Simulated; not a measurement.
A run: PbI2 with a change (two layers a cell, second turned by 180° and not shifted, start P6_3/mmc); r2SCAN+rVV10 (PAW, spin-orbit coupling left out).

Input:

Input:
```yaml
crystal:
  lattice:
    - [4.5398959464, 0, 0]
    - [-2.2699479732, 3.9316652201, 0]
    - [0, 0, 15.8494372595]
  atoms:
    - { symbol: I, position: [0.3333333333, 0.6666666667, 0.3804696985] }
    - { symbol: Pb, position: [0, 0, 0.5] }
    - { symbol: I, position: [0.6666666667, 0.3333333333, 0.6195303015] }
    - { symbol: I, position: [0.6666666667, 0.3333333333, 0.8804696985] }
    - { symbol: Pb, position: [0, 0, 0] }
    - { symbol: I, position: [0.3333333333, 0.6666666667, 0.1195303015] }
basis: { ecutwfc: 500, ecutrho_ratio: 4, xc_grid: 4, fft_grid_basis: typed }
kpoints: { mp_grid: { grid: [8, 8, 2] } }
hamiltonian:
  xc: r2scan
  dispersion: rvv10
  pseudopotentials: { kind: paw }
scf: { occupations: { method: fermi_dirac, width: 0.05 }, convergence: { dr2_threshold: 0.0000000006 } }
output: { forces: true, stress: true }
checkpoint: { write: state.ck, write_every: 1000 }
```

Output (explanatory and most iteration lines left out):

```
Pseudopotential: I, paw, valence charge 17
Pseudopotential: Pb, paw, valence charge 14
Crystal: 6 atoms, lattice volume = 282.902 Å³
Basis set: ecut = 500 eV, 7179 PW (Γ), exchange–correlation on 144×144×480 points (64 copies of the dense FFT grid, shifted against one another)
Bands: 54, of which v1, the nominal top of the filled ones, is band 48 counted from 1 (47 counted from 0)
Symmetry: 24 space group operations
Space group: P63/mmc (ITA 194), of the structure as read, at distance tolerance 6.6e-5 Å
k-points: 20 of 128
Functional: x = r2scan, c = r2scan + rvv10(b = 11.95, C = 0.0093); τ floored in thin density (d = 2e-4 eV/Å³)
SCF iter   1: F=—  HF=-53943.092244 eV  |F-HF|=—  |Δ(HF+E_count)|=         —  Δρ=3.35e-3  dr2=2.83e-2  dr2_τ=4.91e-3  ethr=1.77e-3  ⟨swp⟩=8.2  Hψ=4700  notcnv=0
SCF iter   2: F=—  HF=-53943.135464 eV  |F-HF|=—  |Δ(HF+E_count)|=   4.32e-2  Δρ=1.43e-3  dr2=7.42e-3  dr2_τ=2.06e-4  ethr=2.94e-5  ⟨swp⟩=2.0  Hψ=1932  notcnv=0  defer=28
SCF 1 converged in 9 iterations: F = -53943.136402 eV  dr2 = 3.47e-10
SCF converged after 9 iterations
Free energy (F): -53943.136402 eV
Internal energy: -53943.136402 eV  (E = F + TS)
E sigma→0 (E₀):  -53943.136402 eV
Fermi energy:    4.964901 eV
--- Forces (eV/Å), atoms counted from 1 ---
  atom   1  I     -0.00000000    -0.00000000    -0.00070453
  atom   2  Pb     0.00000000    -0.00000000     0.00000000
  atom   3  I     -0.00000000     0.00000000     0.00070453
  atom   4  I      0.00000000     0.00000000    -0.00070453
  atom   5  Pb     0.00000000     0.00000000     0.00000000
  atom   6  I     -0.00000000    -0.00000000     0.00070453
--- Stress (GPa, compression-positive) ---
       -0.000610      -0.000000       0.000000
       -0.000000      -0.000610       0.000000
        0.000000       0.000000       0.002510
  P = ⅓ Tr σ = 0.0004 GPa (0.004 kbar)
```

Spin-orbit coupling, missing from the scalar runs, can matter with I and Pb. Whether these cells are dynamically stable was not tested. The cell was made from PbI₂ in the CdI2 type structure (space group P-3m1, No. 164) by this change: the layers are restacked (two layers a cell, second turned by 180° and not shifted, start P6_3/mmc; a/√3 is a third of the long diagonal of a hexagonal layer's cell, and shifts in brackets are in units of the in-plane vectors) and relaxed.
